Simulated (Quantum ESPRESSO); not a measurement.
A working Quantum ESPRESSO input for SnF4 (I4/mmm, 5 atoms in the cell) (DFT, PBEsol, plane waves, PseudoDojo standard norm-conserving (PBESOL) pseudopotentials):

```fortran
&control
   calculation = 'scf',
   prefix = 'pwscf',
   outdir = './work',
   pseudo_dir = './',
   tprnfor = .true.,
   tstress = .true.,
/
&system
   ibrav = 0,
   nat = 5,
   ntyp = 2,
   ecutwfc = 85,
   occupations = 'fixed',
   nbnd = 23,
/
&electrons
   conv_thr = 1.0d-9,
/
ATOMIC_SPECIES
Sn   118.7100  Sn.upf
F     18.9984  F.upf
CELL_PARAMETERS bohr
  -3.78600960     3.78600960     7.21246857
   3.78600960    -3.78600960     7.21246857
   3.78600960     3.78600960    -7.21246857
ATOMIC_POSITIONS crystal
Sn    0.00000000    0.00000000    0.00000000
F     0.75561000    0.75561000    0.00000000
F     0.24439000    0.24439000    0.00000000
F     0.50000000    0.00000000    0.50000000
F     0.00000000    0.50000000    0.50000000
K_POINTS automatic
6 6 6  0 0 0
```

The run converged in 10 iterations: free energy E − TS -4815.9508 eV; top of the valence band (on the code's own zero) 3.48 eV; gap on the k-point mesh 3.66 eV; pressure 8.87 GPa; largest force (vector length) 0.751 eV/Å. Each of these slips is then made, one at a time:

(1)
```diff
+   input_dft = 'scan',
```

(2)
```diff
+   electron_maxstep = 2,
```

**Question.** How does each altered input end?

**Answer.** 
(1) A functional that needs a library missing from this build. The program stopped before any SCF iteration.
```
Error in routine set_dft_from_name (2):
libxc needed for this functional
```

(2) An iteration limit that is too low. The run ended unconverged after 2 iterations.

The starting cell comes from a database of computed structures (which also holds hypothetical and non-ambient phases and stackings), without a prior relaxation at this level. Its lattice was rescaled by a random factor within 2.5 % of one. In the base run, with a pressure of about 9 GPa the cell is away from its equilibrium volume at this level.

Left out of this page: 3 runs of the series outside the window shown, repeating another row's setting, or not comparable.
